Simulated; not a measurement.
Consider this model of amorphous Si$_{32}$O$_{32}$.

```
OSi
1.0
    9.55229     0.21799    -0.72247
    0.21799    10.73686     0.88471
   -0.72247     0.88471     9.77513
Si O
32 32
Direct
  0.34268   0.51406   0.80487
  0.52687   0.60675   0.35653
  0.63290   0.08991   0.36032
  0.06879   0.40909   0.00458
  0.53002   0.91222   0.28538
  0.64353   0.54691   0.67739
  0.31503   0.21139   0.54401
  0.92146   0.30105   0.51611
  0.18738   0.79411   0.87514
  0.80789   0.16150   0.13041
  0.96871   0.45945   0.76633
  0.22450   0.25953   0.15178
  0.71136   0.01658   0.61390
  0.63734   0.79084   0.88053
  0.08451   0.64187   0.67256
  0.15786   0.35627   0.33376
  0.96071   0.01200   0.62503
  0.83048   0.43489   0.01178
  0.25545   0.90038   0.58157
  0.45269   0.78365   0.47672
  0.67078   0.79429   0.64012
  0.32421   0.22520   0.77648
  0.61323   0.07331   0.88156
  0.57710   0.31470   0.43800
  0.11820   0.58419   0.10642
  0.07700   0.04505   0.84991
  0.42148   0.60142   0.02503
  0.24497   0.87445   0.23690
  0.91334   0.80623   0.54937
  0.04532   0.12330   0.11992
  0.81442   0.70158   0.07762
  0.73590   0.77323   0.27542
  0.95922   0.35276   0.66471
  0.00155   0.37538   0.39343
  0.71446   0.08047   0.02689
  0.74872   0.31494   0.48294
  0.30005   0.05368   0.54608
  0.98974   0.11193   0.95012
  0.48059   0.17534   0.86444
  0.29164   0.37012   0.80401
  0.69081   0.09692   0.74246
  0.54894   0.23322   0.31053
  0.25105   0.68110   0.02077
  0.74792   0.31156   0.06880
  0.50756   0.45717   0.41148
  0.69706   0.63333   0.36056
  0.99167   0.69542   0.09498
  0.18058   0.51559   0.26924
  0.77880   0.11097   0.28990
  0.05882   0.71948   0.80769
  0.38285   0.93962   0.16439
  0.76911   0.55221   0.07713
  0.98614   0.15533   0.53597
  0.49784   0.51815   0.74615
  0.51308   0.69858   0.93272
  0.28879   0.84822   0.76214
  0.13314   0.90629   0.94732
  0.21198   0.12977   0.83661
  0.86738   0.82500   0.37716
  0.79431   0.47729   0.82457
  0.46925   0.61416   0.18815
  0.56755   0.92804   0.89809
  0.48732   0.23925   0.55091
  0.11094   0.98061   0.20866
```

Methods: PBE, scalar-relativistic without spin-orbit coupling; r2SCAN, scalar-relativistic without spin-orbit coupling; HSE06, scalar-relativistic without spin-orbit coupling. Neutral PBE cell, which sets geometry, pressure and energy: sampling: a 2×2×2 Γ-centred mesh; Fermi-Dirac width 0.02 eV; no spin polarisation. The usual formal charges leave 64 electrons over, so the level spacing at the Fermi energy parts defect or band states and needn't be the band gap. Exact exchange is cut at the faces of this 10 Å cell, which leaves hybrid gaps a finite-size error.

It comes from a melt-quench run on a machine-learned potential (CHGNet), relaxed afterwards by DFT. O atoms were pushed apart under 1.9 Å during the dynamics, to hinder bonds among them. The hot cell started wider than the set density and was brought back towards it in steps. It is the lowest in DFT energy of 2 quenches. It is a model cell: composition and starting density were chosen by hand, and all elements were melted together. No dispersion term was used. Its density started from a set value of 2.17 and ended at 2.37 g/cm³. Cooling (nominally 730 K/ps over its main leg) ran many orders faster than in experiment, which tends to leave more defects and strain. Values belong to this one cell and scatter from quench to quench. Volume and shape were free in the relaxation.

Question: Give the pressure, the energy against reference phases and the spacing of the highest filled and lowest empty levels.

Answer: 
| Item | Value |
|---|---|
| Pressure on a 2×2×2 Γ-centred mesh | 0.06 GPa |
| Largest force and stress component on that mesh (the relaxation ran on the zone centre alone) | 0.32 eV/Å and 0.1 GPa |
| Energy relative to alpha cristobalite + silicon (lowest mix at this level among the phases computed, not always the ambient ones) | 0.413 eV/atom |
| Level spacing at the Fermi energy on a 2×2×2 Γ-centred mesh (PBE) | 0.10 eV |
| Level spacing at the Fermi energy at the zone centre (PBE) | 1.09 eV |
| Level spacing at the Fermi energy at the zone centre (r2SCAN) | 1.17 eV |
| Level spacing at the Fermi energy at the zone centre (HSE06) | 1.53 eV |
| Distance between the nearest levels spread over more than a fifth of the atoms or a third of the atoms of their main element (six at least) (PBE, zone centre) | 1.09 eV |

Question: At PBE and the zone centre, how localised are the states just below and above the Fermi level (participation number: the atoms over which a state spreads)?

Answer: The highest filled state is spread over 19.6 atoms' worth, largest on Si19, with weights by element (charge in smoothed Voronoi cells) Si 0.80, O 0.20. The lowest empty state is spread over 14.9 atoms' worth, largest on Si15, with weights by element (charge in smoothed Voronoi cells) Si 0.81, O 0.19.

The level spacing falls from 1.09 eV at the zone centre to 0.10 eV on the 2×2×2 mesh because the bands disperse strongly in so small a cell, so either is a value of this cell and mesh.

Neighbours within Si-Si 2.60 Å, Si-O 2.06 Å, O-O 1.58 Å count as bonded. Two cations that share two anions don't count as bonded, nor two that share one unless they lie closer than Si-Si 2.38 Å.

Added carriers, by PBE, scalar-relativistic without spin-orbit coupling on the zone centre alone. Charged cells keep the cell fixed and stand in a uniform background, with no image correction, at a width of 0.01 eV; where the count is odd the moment is locked at 1 μB, unless the neutral cell bore moments. Each starts from the undistorted neutral geometry alone. PBE's self-interaction favours spread-out carriers, so it can miss traps that a hybrid finds. With levels and forces that change this much between the zone centre and the mesh, the relaxation energies below hold for zone-centre sampling only and may differ much on a denser mesh or in a larger cell.

Question: What happens at PBE when the cell takes an extra electron and the atoms relax?

Answer: Relaxation lowers the charged cell by 0.28 eV. The largest moves are O61 0.35 Å, Si27 0.17 Å, O45 0.17 Å, O38 0.15 Å. The level that holds the added charge spreads over 16.6 atoms' worth, most on Si15 (weight 0.14): a carrier spread over the cell. No bond crosses its cut-off with a change of over 0.15 Å. Made neutral again at that geometry, the cell lies +0.20 eV from the neutral start.

Question: What happens at PBE when the cell takes a hole and the atoms relax?

Answer: Relaxation lowers the charged cell by 0.15 eV. The largest moves are Si17 0.24 Å, O58 0.19 Å, O39 0.18 Å, O41 0.18 Å. The level that was emptied spreads over 21.4 atoms' worth, most on Si15 (weight 0.10): a carrier spread over the cell. No bond crosses its cut-off with a change of over 0.15 Å. Made neutral again at that geometry, the cell lies +0.21 eV from the neutral start.

A PBE run started with 1 μB on atoms that lack a bond or may hold spare charge lost its moments; other starts weren't tried.
